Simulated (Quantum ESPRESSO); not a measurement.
**σxx against uniaxial strain in rock-salt HfC (space group 225): C11 (Quantum ESPRESSO, PBE)**

```
HfC
1.0
    0.00000     2.31670     2.31670
    2.28195     0.00000     2.31670
    2.28195     2.31670     0.00000
Hf C
1 1
Direct
  0.00000   0.00000   0.00000
  0.50000   0.50000   0.50000
```

Level of theory: PBE, PSlibrary PAW (PBE) pseudopotentials (plane waves; Quantum ESPRESSO). Settings: ecutwfc = 72 Ry; ecutrho = 576 Ry; occupations = smearing; smearing = fd; degauss = 0.0036749 Ry; potentials = {Hf: Hf.pbe-spn-kjpaw_psl.1.0.0.UPF, C: C.pbe-n-kjpaw_psl.1.0.0.UPF}; K_POINTS = automatic 24 24 24 0 0 0; conv_thr = 1e-10 Ry. The cell above is the first row's. The rows stretch one cube axis (x) by the strain ε and hold the other two. Stress is positive in tension. In all rows fractional positions and the k mesh are held.

| ε (%) | σxx (GPa) |
|---|---|
| -1.5 | -8.17 |
| -1.0 | -5.24 |
| -0.5 | -2.47 |
| 0.0 | 0.16 |
| 0.5 | 2.64 |
| 1.0 | 5.00 |
| 1.5 | 7.22 |
| 2.0 | ? |

Fit σxx of the 7 rows that show it with a parabola. Least squares gives σxx = 0.158 + 5.1257·ε - 0.2810·ε². Residuals (row less fit): -0.007, 0.009, 0.005, 0.002, -0.011, -0.003, 0.006; standard error 0.009 (degrees of freedom: 4). The slope at ε = 0, 5.1257 GPa per cent, gives C11 ≈ 100 × 5.1257 = 513 GPa, for the static lattice.

Question: What does the fit predict for σxx at ε = 2.0, and how far is the calculated value from it?

Answer: σxx = 0.158 + 5.1257 × 2.0 - 0.2810 × 2.0² = 9.285 GPa. The calculation gives 9.32 GPa, 0.035 GPa above the prediction (0.2 % of the range of σxx in the table). The row lies outside the fitted rows, so this is an extrapolation. From the scatter of the fitted rows alone, a prediction at this place has a standard error of 0.016 GPa, so the miss is 2.1 times that.

Carrying the step between the two nearest rows on in a straight line would have given 9.44, off by 0.12; series whose last step already gives the withheld value aren't shown. The reference cell has the volume at which an earlier scan in this program and functional put its minimum by a fit. The runs keep the symmetry of the cell, so they don't test it for distortions. The unstrained cell stands at a pressure of -0.16 GPa, and the constants belong to that pressure. By symmetry this strain leaves no force on the atoms; the largest in the rows is 0.000 eV/Å. Spin-orbit coupling is off. Without a gap such slopes are sensitive to mesh and smearing. Cutoffs and mesh are single choices, not tested for convergence of this quantity. Series with a scatter that would blur these digits, or in which a gap closes, are not shown. Strain series were run only where this level's volume lies within 10 % of a first guess from the measured size.
